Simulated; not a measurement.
# How far PBE and r2SCAN part for C, pressure −2 GPa

Start from C in the diamond structure (space group Fd-3m, No. 227; a = 3.5716 Å).

(Cell as relaxed with PBE.)

Levels (PAW, earlier PAW set): PBE (420 eV, without spin-orbit coupling); r2SCAN (500 eV, spin-orbit coupling left out).

Each level relaxes its own structure.

```
base                     PBE   r2SCAN
-------------------  -------  -------
volume per atom      5.70 Å³  5.64 Å³
lattice parameter a  3.572 Å  3.560 Å
band gap             4.13 eV  4.36 eV
```

Modification: hydrostatic tension (pressure −2 GPa).

```
quantity                 PBE  r2SCAN
-------------------  -------  ------
band gap             4.12 eV     ___
lattice parameter a  3.577 Å     ___
```

Task: What does r2SCAN give?

Result: 
- band gap, r2SCAN: 4.35 eV
- lattice parameter a, r2SCAN: 3.566 Å

PBE's band gap lies 0.23 eV below r2SCAN's; PBE's lattice parameter a lies 0.0115 Å above r2SCAN's (0.3 %). Neither level is exact; r2SCAN is the comparison here, not a measurement.

Load acts through the strain it causes; cell and atoms are relaxed under it. Whether these cells are dynamically stable was not tested.
